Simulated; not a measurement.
Starting structure for H2O on the 1x1 (111) surface of fcc Ag, one in a 2x2 cell, started at the site 'top Ag'.

```xyz
19
Lattice="5.8668 0.0000 0.0000 -2.9334 5.0808 0.0000 0.0000 0.0000 26.5000" Properties=species:S:1:pos:R:3 pbc="T T T"
Ag     0.0000     1.6936     9.6916
Ag    -1.4667     4.2340     9.6916
Ag     2.9334     1.6936     9.6916
Ag     1.4667     4.2340     9.6916
Ag     1.4667     0.8468    12.0709
Ag     0.0000     3.3872    12.0709
Ag     4.4001     0.8468    12.0709
Ag     2.9334     3.3872    12.0709
Ag     0.0000     0.0000    14.4291
Ag    -1.4667     2.5404    14.4291
Ag     2.9334     0.0000    14.4291
Ag     1.4667     2.5404    14.4291
Ag     0.0000     1.6936    16.8084
Ag    -1.4667     4.2340    16.8084
Ag     2.9334     1.6936    16.8084
Ag     1.4667     4.2340    16.8084
O      0.0000     1.6936    19.4284
H      0.6000     2.4636    19.5784
H      0.6000     0.9236    19.5784
```

Calculation: PBE (plane waves to 420 eV, PAW).

Set-up: 19 atoms, 7.1 Å thick at the start under the adsorbate (thin: gaps and levels are the slab's own); mesh 6x6x1; 0.1 eV smearing; dipole correction on; 8 atoms held, the rest relaxed; no symmetry held; no spin, no spin-orbit, no U, no dispersion correction. Held atoms (counted from 1): 1, 2, 3, 4, 5, 6, 7, 8.

Task: Which atoms move most when this structure relaxes, how far, and what energy is gained?

Result: the energy falls by 0.031 eV. At the end no host atom lies within bonding distance. In PBE it is, or lies within 0.03 eV of, the lowest of the starts that converged. Moves over a fifth of the largest (Å, atoms counted from 1):

| atom | Δx | Δy | Δz |
|---|---|---|---|
| O17 | 0.36 | 0.00 | 0.18 |
| H19 | 0.38 | 0.02 | 0.00 |
| H18 | 0.35 | 0.00 | 0.01 |

Path of the relaxation:

```
step  E − E_final (eV)  largest force component (eV/Å)
----  ----------------  ------------------------------
1                0.031                           0.802
3                0.017                           0.805
4                0.005                           0.117
5                0.002                           0.010
6                0.001                           0.042
7                0.000                           0.045
9                0.000                           0.011
```
